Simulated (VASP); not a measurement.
## AlN: transverse stress against strain

AlN (zinc blende, F-43m, 10.486 Å³/atom and stress up to 0.13 GPa in the relaxed cell, cube axes along x, y and z) under a strain ε along a cube axis (axis z), the other axes held. PBEsol in VASP (plane waves, PAW), 600 eV, 12×12×12 Γ-centred mesh, Gaussian smearing 0.05 eV; ions are relaxed, or left where forces stay under 0.02 eV/Å, within the symmetry of each cell. Stress is positive for a compressed cell.

Here s stands for strain and y for stress xx.

| strain (%) | stress xx (GPa) |
|---|---|
| -3.00 | ? |
| -1.50 | 2.39 |
| -1.00 | 1.52 |
| -0.50 | 0.68 |
| 0.00 | -0.13 |
| 0.50 | -0.91 |
| 1.00 | -1.66 |
| 1.50 | -2.39 |

Question: Using a straight line, estimate the missing y at s = -3.00 from the other rows, showing the fit.

Answer: Means: s 0, y -0.071. About the means, the sum of products is -11.145 and the sum of squares of s is 7.0000; the slope is their ratio. Least squares gives y = -0.071 - 1.5921·s. Residuals (row less fit): 0.073, -0.001, -0.045, -0.059, -0.043, 0.003, 0.069; standard error 0.059 (degrees of freedom: 5). The slope gives the elastic constant C12 = 159 ± 2 GPa (± standard error of the fit, which holds the terms cut off). At the withheld row, y = -0.071 - 1.5921 × (-3.0) = 4.705 GPa. The calculation gives 5.18 GPa, 0.475 GPa above the prediction (6.3 % of the range of y in the table). The row lies outside the fitted rows, so this is an extrapolation. From the scatter of the fitted rows alone, a prediction at this place has a standard error of 0.092 GPa, so the miss is 5.2 times that.

A polynomial of degree 2 through the 12 other runs of the series gives 5.16 there, so most of the miss is curvature that the fit leaves out. AlN is here a metastable form; wurtzite is the usual one. Rows are the converged runs of the series near zero and its far end, less any whose ions stayed unrelaxed beside relaxed ones; series whose fitted rows scatter by over a few per cent of the range, as at a crossing or softening among them, aren't shown in this form. Most that stay on the fit to the last digits aren't either.
